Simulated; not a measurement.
**How far PBE and PBEsol part for InN, isotropic strain −1.10 %**

Start from InN in the wurtzite structure (space group P6_3mc, No. 186; a = 3.581 Å, c = 5.788 Å).

(Cell as relaxed with PBE.)

Levels (PAW, earlier PAW set): PBE (420 eV, scalar-relativistic without spin-orbit coupling); PBEsol (420 eV, no SOC).

Each level relaxes its own structure.

```
base                      PBE    PBEsol
-------------------  --------  --------
volume per atom      16.07 Å³  15.48 Å³
lattice parameter a  358.1 pm  353.7 pm
band gap                 zero      zero
```

Perturbation: an isotropic linear strain of −1.10 %, atoms relaxed at fixed cell.

```json
[
 {"quantity": "pressure (mean of the normal stresses, compression positive)", "PBE": "4.4 GPa", "PBEsol": "4.9 GPa"},
 {"quantity": "energy relative to the base (free energy F)", "PBE": "+6.9 meV/atom", "PBEsol": "+7.4 meV/atom"},
 {"quantity": "band gap", "PBE": "zero", "PBEsol": "zero"}
]
```

PBE's pressure lies 0.5 GPa below PBEsol's; PBE's energy relative to the base lies 0.5 meV/atom below PBEsol's; the two agree on the band gap. Neither level is exact; PBEsol is the comparison here, not a measurement.

A case with no gap was solved on a k-mesh chosen for an insulator, which is coarse for it. Stability against distortions was not tested. The final runs are not spin-polarised. Real wurtzite InN is a narrow-gap semiconductor: the zero gap is a failure that PBE and PBEsol share, so their agreement on it doesn't make it right.
